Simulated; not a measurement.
**Hypothetical P-62m Y3Si5: response to strain**

Take Y₃Si₅ (space group P-62m, No. 189; a hypothetical phase, not in the database extracts checked) as the base.

```xyz
8
Lattice="6.5018 0.0000 0.0000 -3.2509 5.6307 0.0000 0.0000 0.0000 4.1508" Properties=species:S:1:pos:R:3 pbc="T T T"
Y     -2.0989     3.6353     0.0000
Y      4.1977     0.0000     0.0000
Y      1.1520     1.9954     0.0000
Si     3.2509     1.8769     2.0754
Si     0.0000     3.7538     2.0754
Si    -0.8571     1.4845     2.0754
Si     1.7142     0.0000     2.0754
Si     2.3938     4.1462     2.0754
```

Cartesian axes are those of the cell as printed.

Strains are applied to the cell and any free atomic positions relax; under biaxial strain the out-of-plane vector relaxes too.

Levels (PAW): PBEsol (420 eV, no spin-orbit coupling); r2SCAN (500 eV, without spin-orbit coupling).

Pressures by level, all at the geometries relaxed with PBEsol:

```json
[
 {"case": "base", "PBEsol": "0.0 GPa", "r2SCAN": "3.1 GPa"},
 {"case": "biaxial strain −0.32 %, plane normal [001], relaxed out of plane", "PBEsol": "0.3 GPa", "r2SCAN": "3.4 GPa"},
 {"case": "isotropic strain −2.38 %", "PBEsol": "7.7 GPa", "r2SCAN": "11.3 GPa"},
 {"case": "isotropic strain +3.17 %", "PBEsol": "-6.7 GPa", "r2SCAN": "-4.4 GPa"},
 {"case": "isotropic strain +3.58 %", "PBEsol": "-7.3 GPa", "r2SCAN": "-5.1 GPa"}
]
```

Single points use the geometry relaxed with PBEsol. Their cutoffs differ, which shifts pressures a little. Without a gap, meshes like the base's 8×8×11 leave anisotropic stresses uncertain by several tenths of a GPa, and small strain energies with them. No phonon test of stability was made. The final runs are not spin-polarised. An odd electron count without spin: Y3Si5.
